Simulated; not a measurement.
Base system: NbN in the rock salt structure (space group Fm-3m, No. 225; a = 4.422 Å; relaxed with 0.1 eV smearing). Axes: x, y, z lie along the cube axes.

Level of theory: PBE, spin-orbit coupling left out.

A first run, uniaxial strain ε_xx = +1.98 %, gives secant values C11 ≈ 570 GPa and C12 ≈ 130 GPa from its stress. A second run applies isotropic strain +1.58 %.

### Question
What does linear elasticity predict for the bulk modulus −ΔP/(ΔV/V₀) in the second run, and what does the run give?

### Answer
Linear elasticity: (C11 + 2 C12)/3 = 280 GPa. The run gives 270 GPa; any difference comes from nonlinear terms at these strains and numerical noise.

Whether these cells are dynamically stable was not tested. All final runs are without spin polarisation.
